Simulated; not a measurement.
This concerns the surface energy of the Ru(0001) slab, the mean of its two faces. Reaction: 16 Ru (hcp) → cell A.

Cell A: a slab of Ru (hcp, P6₃/mmc) cut along (0001), 16 atoms, hexagonal cell of 2.72 Å (6.4 Å²), symmetry P-3m1, 32.1 Å thick under 16 Å of vacuum, in-plane vectors held at the crystal's; planes from bottom to top: Ru × 16; all atoms within 0.5 Å of the crystal's sites, so no reconstruction; spin state with PBE: run without spin, k-point mesh 20×20×1.
```xyz
16
Lattice="2.7218 0.0000 0.0000 1.3609 2.3571 0.0000 0.0000 0.0000 48.3633" Properties=species:S:1:pos:R:3 pbc="T T T"
Ru     2.7218     1.5714     8.1517
Ru     0.0000     0.0000    10.2150
Ru     2.7218     1.5714    12.3666
Ru     0.0000     0.0000    14.5237
Ru     2.7218     1.5714    16.6691
Ru     0.0000     0.0000    18.8120
Ru     2.7218     1.5714    20.9619
Ru     0.0000     0.0000    23.1088
Ru     2.7218     1.5714    25.2545
Ru     0.0000     0.0000    27.4014
Ru     2.7218     1.5714    29.5513
Ru     0.0000     0.0000    31.6942
Ru     2.7218     1.5714    33.8395
Ru     0.0000     0.0000    35.9967
Ru     2.7218     1.5714    38.1483
Ru     0.0000     0.0000    40.2116
```

Reference: Ru (hcp, P6₃/mmc), 2 atoms in the cell, a perfect crystal on lattice vectors that match the other cells'; spin state with PBE: run without spin, k-point mesh 20×20×11 on the run's own vectors.

Computed with an electronic-structure code (plane waves, PAW), its PAW set soft_1, cutoff 420 eV, 500 eV for r2SCAN. The structures are at rest with PBE, within the held lattices; other levels are single points on them. Neutral cells; Fermi-Dirac smearing of at most 0.10 eV in the solids, energies taken to zero width. The lattices are those relaxed with PBE, so at other levels the solids can be strained, which adds to the spread. A dispersion term (D3(BJ), or D4 for r2SCAN) was computed beside these levels and is taken off wherever the name lacks it. No zero-point or thermal terms. The structures are the rest points that the relaxations reached, not proven lowest. Values are for these cell sizes.

### Question
What value does r2SCAN give?

### Answer
2.85 J/m², for 16 Ru (hcp) → cell A.

### Question
What do the other levels give, and how wide is the spread?

### Answer
```
Level       value (J/m²)  less r2SCAN
----------  ------------  -----------
PBE+D3(BJ)          3.46         0.61
r2SCAN+D4           3.09         0.24
```

The levels span 0.61 J/m², from r2SCAN (2.85) to PBE+D3(BJ) (3.46).

The program is a first-principles code.
